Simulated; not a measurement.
Consider RbBr in the rock salt structure (space group Fm-3m, No. 225; a = 6.843 Å). Axes: x, y, z lie along the cube axes.

The values are results of an electronic-structure code, PBEsol, PAW, cutoff 420 eV, no spin-orbit coupling, not measurements.

Before the change:

The valence-band top at Γ is 0.00, 0.00, 0.00 eV, the shortest interatomic distance is 3.422 Å and the valley order is Γ 4.22 eV; X along ⟨100⟩ 5.50 eV. The pressure is 0.1 kbar.

One thing is altered: uniaxial strain ε_zz = −0.50 %, all other strain components held at zero; the atoms relax in the strained cell.

Q: What happens to the valence-band top at Γ?

A: The valence-band top at Γ (three highest levels, from the VBM) changes from 0.00, 0.00, 0.00 eV to 0.00, -0.01, -0.01 eV.

Q: Predict the new shortest interatomic distance.

A: The shortest interatomic distance shrinks by 0.017 Å (3.422 Å → 3.405 Å).

Q: What happens to the valley order?

A: The valley order (the lowest conduction-band minima on the path, energy above the VBM, named in the base's zone) goes from Γ 4.22 eV; X along ⟨100⟩ 5.50 eV to Γ 4.23 eV; X along [001] 5.48 eV; X along [100] 5.49 eV.

Q: How does this affect the pressure?

A: The pressure (mean of the normal stresses, compression positive) goes up by 0.7 kbar to 0.8 kbar.

The levels and masses belong to the bands next to the band gap. No phonon test of stability was made.
